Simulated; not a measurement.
**A computed series for KNbO3: carrier doping**

The reference is KNbO3 (space group P4mm, No. 99; a = 3.993 Å, c = 4.223 Å).

Carriers are added at fixed cell with a uniform background, and the atoms relax; the Fermi–Dirac width is that of 300 K. All runs are without spin polarisation, so magnetic states of the doped cells were not tried. With electrons at 1.0×10^22 cm⁻³ the polar displacements vanish at both levels (P4/mmm); at 7.0×10^21 cm⁻³ they vanish under r2SCAN, while a small part is left under PBE.

Levels (PAW): PBE (420 eV, no SOC); r2SCAN (500 eV, scalar-relativistic without spin-orbit coupling).

The base cell above is that of PBE; each level relaxes its own structures.

| case | gap between the host's bands, PBE | gap between the host's bands, r2SCAN |
|---|---|---|
| electrons 2.0×10^21 cm⁻³ | 1.71 eV | [?] |
| electrons 3.0×10^21 cm⁻³ | 1.76 eV | [?] |
| electrons 7.0×10^21 cm⁻³ | 1.85 eV | 2.29 eV |
| electrons 1.0×10^22 cm⁻³ | 1.98 eV | [?] |
| holes 2.0×10^21 cm⁻³ | 1.75 eV | 2.13 eV |
| holes 3.0×10^21 cm⁻³ | 1.80 eV | 2.17 eV |
| holes 7.0×10^21 cm⁻³ | 1.94 eV | 2.30 eV |
| holes 1.0×10^22 cm⁻³ | 2.02 eV | [?] |

### Question
What belongs in the blanks?

### Answer

- electrons 2.0×10^21 cm⁻³, gap between the host's bands, r2SCAN: 2.10 eV
- electrons 3.0×10^21 cm⁻³, gap between the host's bands, r2SCAN: 2.15 eV
- electrons 1.0×10^22 cm⁻³, gap between the host's bands, r2SCAN: 2.45 eV
- holes 1.0×10^22 cm⁻³, gap between the host's bands, r2SCAN: 2.38 eV

PBE lies below r2SCAN in every row, by roughly 0.4 to 0.5 eV. They disagree on the order of holes 1.0×10^22 cm⁻³ and electrons 1.0×10^22 cm⁻³.

Carriers are added with a uniform compensating background; total energy and stress of such cells depend on the potential's zero and are not compared; many-body gap narrowing is missing at this level. Whether these cells are dynamically stable was not tested. This is not the structure that KNbO3 has at room temperature and ambient pressure.
